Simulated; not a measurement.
Cell and atoms of amorphous silicon oxide (Si24O47): The frame is taken from the quench, at a set temperature of 300 K (mean kinetic temperature of the stretch 327 K), run with the CHGNet potential and a short-range wall. O atoms were pushed apart under 1.9 Å during the dynamics, to hinder bonds among them. The volume is set by the preparation, not predicted. It is a model cell: composition and starting density were chosen by hand, and all elements were melted together. Formal charges leave 2 electrons over. The stretch lasted under a few ps.

```xyz
71
Lattice="10.2451 0.0000 0.0000 0.0000 10.2451 0.0000 0.0000 0.0000 10.2451" Properties=species:S:1:pos:R:3 pbc="T T T"
Si     7.2282     9.3272     0.8988
Si     7.2694     4.9192     0.9257
Si     7.8735     7.0498     3.1571
Si     7.0717     7.1294     8.8607
Si     9.0510     2.0438     4.4319
Si     1.7577     8.1366     9.1685
Si     2.6545     0.5730     8.1631
Si     0.1808     3.9949     7.5578
Si     2.9620     6.4631     3.7127
Si     9.7768     0.6784     1.6172
Si     9.1580     2.8529    10.0220
Si     6.7547     2.1984     8.1335
Si     4.7425    10.1595     2.4160
Si     1.8893     8.9033     1.8462
Si     5.2079    10.1755     6.7657
Si     4.2524     5.0359     1.2275
Si     7.0004     2.9262     5.3095
Si     9.7703     7.0548     7.4169
Si     4.3741     2.1041     4.5309
Si     1.6718     2.1891     5.8177
Si     4.2053     6.2427     8.7639
Si     0.5011     7.0963     4.5501
Si     5.4745     8.0147     4.6659
Si     3.9536     3.2738     9.1970
O      7.4608     8.3088     2.2090
O      4.6782     0.9603     5.6046
O      5.2250     9.2144     3.5849
O      4.5349     1.4846     3.0605
O      8.1946     3.6043     0.7531
O      2.8309     2.5647     4.7389
O      5.4501     2.6550     9.0038
O      3.4718     5.4609     2.6450
O      8.2144     2.0398     8.8508
O      0.1947     7.7597     6.0019
O      8.6478    10.0847     0.8312
O     10.0863     5.5001     7.1711
O      3.8554     4.6889     8.3641
O      2.9587     2.0625     8.8332
O      3.4332     9.4229     1.9282
O      5.5380     3.2503     4.7001
O      1.8453     7.7701     3.1657
O      6.9616     3.3144     6.9056
O      7.3722     5.7470     9.7574
O      0.8186    10.0707     2.0302
O      7.6957     1.4120     5.1721
O      1.8187     0.8350     6.7315
O      1.7507     6.0158     4.7632
O      4.0545     9.9370     7.8055
O      8.2641     7.4071     7.7808
O      0.1687     2.0819     5.2430
O      4.3351     6.2230     0.1470
O      3.4766     3.7535     0.4781
O      7.9483     5.6378     2.2129
O      1.8025     9.7455     8.9505
O      9.1726     1.3438     2.9721
O      8.2810     3.6177     4.4738
O      5.6477     6.7759     8.1036
O     10.2194     1.9245     0.6737
O      6.4807     0.6192     7.5495
O      5.6248     8.7165     6.1382
O     10.2160     3.7869     9.2010
O      7.0119     8.4540     9.7999
O      1.6996     7.9881     0.5443
O      4.1200     7.1256     4.6432
O      6.8487     7.1584     4.3782
O      6.0120     0.0671     1.3255
O      1.5735     3.5083     6.8078
O      2.8693     7.1257     8.4126
O      5.8180     4.5662     1.5503
O      0.3329     7.6207     8.6334
O      9.4752     7.0571     3.5982
```

All values below come from PBE, scalar-relativistic without spin-orbit coupling (plane waves to 420 eV, PAW). Sampling: the zone centre alone; Fermi-Dirac width 0.02 eV; no spin polarisation.

Question: What static pressure (without the ions' kinetic part) does the frame have on this sampling and cutoff?

Answer: 0.58 GPa

Question: List the forces that the calculation returns.

Answer: 
| atom | Fx | Fy | Fz |
|---|---|---|---|
| Si1 | 0.63 | -1.40 | 1.61 |
| Si2 | 0.97 | 0.64 | 0.87 |
| Si3 | 1.07 | -1.41 | -2.94 |
| Si4 | -0.02 | -1.00 | 0.21 |
| Si5 | -1.62 | 1.18 | -0.66 |
| Si6 | 0.21 | -1.16 | -0.57 |
| Si7 | 1.43 | 1.14 | -2.42 |
| Si8 | -1.45 | -2.58 | -0.29 |
| Si9 | -1.60 | 2.30 | 2.36 |
| Si10 | -0.95 | 1.66 | 0.23 |
| Si11 | 1.58 | -1.59 | -2.36 |
| Si12 | 0.62 | -1.22 | -1.30 |
| Si13 | 1.99 | 2.97 | 0.63 |
| Si14 | 1.05 | -0.93 | 0.95 |
| Si15 | 2.17 | 0.60 | -1.13 |
| Si16 | 0.39 | -2.07 | 0.22 |
| Si17 | 1.50 | 0.70 | 0.52 |
| Si18 | 0.95 | -0.01 | -2.06 |
| Si19 | 0.27 | -0.08 | -0.27 |
| Si20 | -0.71 | 1.00 | 1.43 |
| Si21 | 0.08 | -0.25 | -0.68 |
| Si22 | 1.18 | 0.48 | 0.49 |
| Si23 | 0.38 | 1.38 | 0.39 |
| Si24 | -0.13 | 0.58 | 0.55 |
| O25 | 0.17 | -0.11 | -0.61 |
| O26 | 0.18 | -0.85 | 1.06 |
| O27 | 0.97 | -1.23 | 1.39 |
| O28 | -0.07 | -2.11 | -2.06 |
| O29 | -1.30 | 0.46 | 0.89 |
| O30 | -0.17 | 0.02 | -0.11 |
| O31 | 0.51 | 0.21 | 0.51 |
| O32 | 0.96 | -1.42 | -2.38 |
| O33 | 0.20 | 0.62 | 1.72 |
| O34 | -0.91 | -0.11 | 0.27 |
| O35 | 0.16 | 0.15 | -0.47 |
| O36 | -0.18 | 1.27 | -0.32 |
| O37 | 0.33 | -0.05 | -0.62 |
| O38 | -0.72 | -1.72 | -0.40 |
| O39 | -1.70 | 0.09 | -1.41 |
| O40 | -0.85 | 0.05 | -0.34 |
| O41 | 0.01 | 0.16 | -0.04 |
| O42 | -0.60 | -0.66 | 0.45 |
| O43 | -0.19 | 0.67 | 0.05 |
| O44 | 0.80 | -0.80 | 0.36 |
| O45 | 0.02 | -0.51 | -0.19 |
| O46 | 1.08 | 0.06 | 0.56 |
| O47 | -0.35 | -0.45 | -0.76 |
| O48 | -2.61 | 0.69 | 1.72 |
| O49 | -1.68 | -0.23 | -0.26 |
| O50 | 0.34 | -0.66 | -0.96 |
| O51 | 0.12 | 1.19 | 0.61 |
| O52 | 1.01 | 0.43 | 0.58 |
| O53 | -0.07 | 2.35 | 1.17 |
| O54 | -0.40 | -0.35 | 0.94 |
| O55 | 0.10 | -0.09 | 0.43 |
| O56 | 0.27 | -1.03 | -0.04 |
| O57 | -0.99 | 0.01 | 0.75 |
| O58 | -0.81 | -0.10 | -0.79 |
| O59 | -0.31 | 1.19 | 0.32 |
| O60 | 0.01 | 0.28 | -0.50 |
| O61 | 0.50 | 0.64 | 0.05 |
| O62 | -0.51 | 0.12 | 0.02 |
| O63 | 0.15 | -0.45 | 0.00 |
| O64 | -0.19 | -0.78 | -0.38 |
| O65 | -0.87 | -0.34 | 0.86 |
| O66 | -1.40 | -0.11 | -0.03 |
| O67 | 0.67 | 0.25 | 0.32 |
| O68 | -0.10 | 1.27 | 0.64 |
| O69 | -2.04 | 0.11 | -0.51 |
| O70 | 1.01 | 0.85 | 1.60 |
| O71 | -0.53 | 0.11 | 0.11 |
(forces in eV/Å)
